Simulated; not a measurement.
Start of a relaxation of (CdSe)8/(CdTe)4 zinc blende (001) superlattice on CdSe (CdSe held in this type, which need not be the stable form):

```xyz
24
Lattice="4.3817 0.0000 0.0000 0.0000 4.3817 0.0000 0.0000 0.0000 38.5595" Properties=species:S:1:pos:R:3 pbc="T T T"
Cd     0.0000     0.0000     0.0000
Se     2.1908     0.0000     1.5487
Cd     2.1908     2.1908     3.0974
Se     0.0000     2.1908     4.6461
Cd     0.0000     0.0000     6.1948
Se     2.1908     0.0000     7.7435
Cd     2.1908     2.1908     9.2922
Se     0.0000     2.1908    10.8409
Cd     0.0000     0.0000    12.3896
Se     2.1908     0.0000    13.9383
Cd     2.1908     2.1908    15.4870
Se     0.0000     2.1908    17.0357
Cd     0.0000     0.0000    18.5844
Se     2.1908     0.0000    20.1331
Cd     2.1908     2.1908    21.6819
Se     0.0000     2.1908    23.2306
Cd     0.0000     0.0000    24.7793
Te     2.1908     0.0000    26.5018
Cd     2.1908     2.1908    28.2243
Te     0.0000     2.1908    29.9468
Cd     0.0000     0.0000    31.6694
Te     2.1908     0.0000    33.3919
Cd     2.1908     2.1908    35.1144
Te     0.0000     2.1908    36.8369
```

Computed with PBE (plane waves to 420 eV, PAW). No spin–orbit coupling. Its k-point mesh 6×6×1, Fermi–Dirac width 0.01 eV.

Held fixed: cell quantities a, b, angles; free forces relaxed under 0.02 eV/Å.

What does it relax into, and how much energy is released?

The energy falls by 0.069 eV, and the end has space group P-4m2, which the start had and the run cannot lower.

```xyz
24
Lattice="4.3817 0.0000 0.0000 0.0000 4.3817 0.0000 0.0000 0.0000 39.0867" Properties=species:S:1:pos:R:3 pbc="T T T"
Cd     0.0000     0.0000     0.1534
Se     2.1908     0.0000     1.7109
Cd     2.1908     2.1908     3.2677
Se     0.0000     2.1908     4.8173
Cd     0.0000     0.0000     6.3672
Se     2.1908     0.0000     7.9150
Cd     2.1908     2.1908     9.4633
Se     0.0000     2.1908    11.0110
Cd     0.0000     0.0000    12.5590
Se     2.1908     0.0000    14.1070
Cd     2.1908     2.1908    15.6547
Se     0.0000     2.1908    17.2031
Cd     0.0000     0.0000    18.7509
Se     2.1908     0.0000    20.3008
Cd     2.1908     2.1908    21.8504
Se     0.0000     2.1908    23.4072
Cd     0.0000     0.0000    24.9647
Te     2.1908     0.0000    26.7492
Cd     2.1908     2.1908    28.5303
Te     0.0000     2.1908    30.3164
Cd     0.0000     0.0000    32.1024
Te     2.1908     0.0000    33.8884
Cd     2.1908     2.1908    35.6745
Te     0.0000     2.1908    37.4556
```
